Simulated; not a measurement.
zinc blende BeS, (111) cell, strained to ZnO (held in plane at the lattice of ZnO): strain -5.29 and -5.29 % in plane, +2.12 % along the normal after relaxing.

```yaml
crystal:
  lattice:
    - [3.26558, 0.00000, 0.00000]
    - [-1.63279, 2.82807, 0.00000]
    - [0.00000, 0.00000, 8.62441]
  atoms:
    - { symbol: Be, position: [0.00000, 0.00000, 0.00303] }
    - { symbol: S, position: [0.00000, 0.00000, 0.24697] }
    - { symbol: Be, position: [0.33333, 0.66667, 0.33637] }
    - { symbol: S, position: [0.33333, 0.66667, 0.58030] }
    - { symbol: Be, position: [0.66667, 0.33333, 0.66970] }
    - { symbol: S, position: [0.66667, 0.33333, 0.91363] }
```

Levels used, each named beside its values: PBE (plane waves to 420 eV, PAW); PBE with spin-orbit coupling (plane waves to 420 eV, PAW); HSE06 (plane waves to 420 eV, PAW). Geometries and values that name no level are of the first. Values not marked SOC have no spin–orbit coupling; PBE gaps are too small against experiment. Its k-point mesh 12×12×4, Fermi–Dirac width 0.01 eV. HSE06 ran on meshes of its own (9×9×3); its edges and gaps are taken over the mesh and over extra points off it, mostly where PBE has its edges.

All levels ran on one geometry.

```json
[
 {"level": "PBE", "mesh": "12×12×4", "gap (eV)": "2.58", "valence edge over the mean potential (eV)": "3.79", "conduction edge (eV)": "6.38"},
 {"level": "HSE06", "mesh": "9×9×3", "gap (eV)": "…", "valence edge over the mean potential (eV)": "…", "conduction edge (eV)": "…"},
 {"level": "PBE+SOC", "mesh": "12×12×4", "gap (eV)": "2.55", "valence edge over the mean potential (eV)": "3.83", "conduction edge (eV)": "6.38"}
]
```

### Question
What belongs in the gaps?

### Answer

- HSE06, gap (eV): 3.52
- HSE06, valence edge over the mean potential (eV): 3.16
- HSE06, conduction edge (eV): 6.67
